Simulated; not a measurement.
CdIn2O4 (Fd-3m, No. 227, 14 atoms in the cell; start mp-19803) was calculated with PBE-D4 (plane waves, PAW).

Numerical settings: plane-wave cutoff 500 eV, 8×8×8 k mesh, gaussian smearing 0.02 eV, scalar-relativistic PAW data made under PBE.

Cell (relaxed at this level):

```cif
data_Cd2In4O8
_chemical_formula_sum 'Cd2 In4 O8'
_space_group_name_H-M_alt 'P 1'
_space_group_IT_number 1
_cell_length_a 6.53851
_cell_length_b 6.53851
_cell_length_c 6.53851
_cell_angle_alpha 60.000
_cell_angle_beta 60.000
_cell_angle_gamma 60.000
loop_
_space_group_symop_operation_xyz
  'x, y, z'
loop_
_atom_site_label
_atom_site_type_symbol
_atom_site_fract_x
_atom_site_fract_y
_atom_site_fract_z
_atom_site_occupancy
Cd1 Cd 0.25000 0.25000 0.25000 1
Cd2 Cd 0.00000 0.00000 0.00000 1
In1 In 0.12500 0.62500 0.62500 1
In2 In 0.62500 0.62500 0.12500 1
In3 In 0.62500 0.12500 0.62500 1
In4 In 0.62500 0.62500 0.62500 1
O1 O 0.86227 0.86227 0.86227 1
O2 O 0.83680 0.38773 0.38773 1
O3 O 0.86227 0.86227 0.41320 1
O4 O 0.38773 0.83680 0.38773 1
O5 O 0.41320 0.86227 0.86227 1
O6 O 0.38773 0.38773 0.38773 1
O7 O 0.86227 0.41320 0.86227 1
O8 O 0.38773 0.38773 0.83680 1
```

Problem. What does this level give for the band gap?

Solution. 
* **band gap**: 1.01 eV (on the SCF k mesh)

Note: the relaxation could not lower the start's symmetry, so the cell can be a saddle point above a distorted one.

Spin–orbit coupling is not included.

The computed numbers hold no vibrational or temperature effects.

Cost on a shared machine: about 60 core-seconds (a rough figure).

A start named mp-… is a Materials Project structure, which need not be a measured phase.

The program is an electronic-structure code.
